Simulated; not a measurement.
Thickness series in Re

Base system: Re in the hcp (Mg type) structure (space group P6_3/mmc, No. 194; a = 2.775 Å, c = 4.483 Å). Axes: x lies along a and z along c of the hexagonal cell.

Free-standing slabs (1 atom(s) a layer) normal to the z axis with 15 Å of vacuum; in-plane cell held at bulk.

Calculations: DFT with PBE, PAW potentials and a 420 eV plane-wave cutoff, spin-orbit coupling left out.

Notes on the quantities. excess energy per area of both faces: slab less bulk energy over the cell's area: twice a surface energy; uncertain by up to 0.2 J/m²; layer's space group: with vacuum.

```json
[
 {"change": "base", "shortest interatomic distance": "2.755 Å", "excess energy per area of both faces": "–", "thickness between the outermost nuclei": "–", "layer's space group": "–"},
 {"change": "1 layer", "shortest interatomic distance": "2.775 Å", "excess energy per area of both faces": "–", "thickness between the outermost nuclei": "–", "layer's space group": "P6/mmm (No. 191)"},
 {"change": "2 layers", "shortest interatomic distance": "2.595 Å", "excess energy per area of both faces": "5.20 J/m²", "thickness between the outermost nuclei": "2.04 Å", "layer's space group": "P-3m1 (No. 164)"},
 {"change": "3 layers", "shortest interatomic distance": "2.698 Å", "excess energy per area of both faces": "5.8 J/m²", "thickness between the outermost nuclei": "4.34 Å", "layer's space group": "P-6m2 (No. 187)"},
 {"change": "4 layers", "shortest interatomic distance": "2.641 Å", "excess energy per area of both faces": "5.2 J/m²", "thickness between the outermost nuclei": "6.54 Å", "layer's space group": "P-3m1 (No. 164)"},
 {"change": "5 layers", "shortest interatomic distance": "2.667 Å", "excess energy per area of both faces": "5.4 J/m²", "thickness between the outermost nuclei": "8.81 Å", "layer's space group": "P-6m2 (No. 187)"},
 {"change": "6 layers", "shortest interatomic distance": "2.642 Å", "excess energy per area of both faces": "5.3 J/m²", "thickness between the outermost nuclei": "11.03 Å", "layer's space group": "P-3m1 (No. 164)"},
 {"change": "7 layers", "shortest interatomic distance": "2.654 Å", "excess energy per area of both faces": "5.4 J/m²", "thickness between the outermost nuclei": "13.29 Å", "layer's space group": "P-6m2 (No. 187)"}
]
```

Slab and bulk use different k-meshes, which limits the precision of the excess energy. No phonon test of stability was made. The final runs are not spin-polarised.
